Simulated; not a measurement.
```yaml
crystal:
  lattice:
    - [4.68716, 0.00000, 0.00000]
    - [-2.34358, 4.05920, 0.00000]
    - [0.00000, 0.00000, 34.44344]
  atoms:
    - { symbol: Ag, position: [0.00000, 0.00000, 0.00000] }
    - { symbol: I, position: [0.00000, 0.00000, 0.08333] }
    - { symbol: Ag, position: [0.66667, 0.33333, 0.11111] }
    - { symbol: I, position: [0.66667, 0.33333, 0.19444] }
    - { symbol: Ag, position: [0.33333, 0.66667, 0.22222] }
    - { symbol: I, position: [0.33333, 0.66667, 0.30556] }
    - { symbol: Ag, position: [0.66667, 0.33333, 0.33333] }
    - { symbol: I, position: [0.66667, 0.33333, 0.41667] }
    - { symbol: Ag, position: [0.33333, 0.66667, 0.44444] }
    - { symbol: I, position: [0.33333, 0.66667, 0.52778] }
    - { symbol: Ag, position: [0.00000, 0.00000, 0.55556] }
    - { symbol: I, position: [0.00000, 0.00000, 0.63889] }
    - { symbol: Ag, position: [0.33333, 0.66667, 0.66667] }
    - { symbol: I, position: [0.33333, 0.66667, 0.75000] }
    - { symbol: Ag, position: [0.00000, 0.00000, 0.77778] }
    - { symbol: I, position: [0.00000, 0.00000, 0.86111] }
    - { symbol: Ag, position: [0.66667, 0.33333, 0.88889] }
    - { symbol: I, position: [0.66667, 0.33333, 0.97222] }
```

Level of theory: PBE (plane waves to 420 eV, PAW). No spin–orbit coupling; PBE gaps are too small against experiment; with elements this heavy it can move edges by tenths of an eV. Its k-point mesh 9×9×2, Fermi–Dirac width 0.01 eV.

Task: Which polytype is this, and how does it compare with the cubic form?

Result: AgI 9R (hch), stacking ACBCBABAC, hexagonality 67 %, space group R3m (a stacking that need not occur in nature); +0.5 meV/atom against 3C, PBE gap 1.36 eV, both in a cell that kept the cubic form's a and ideal layer spacing.
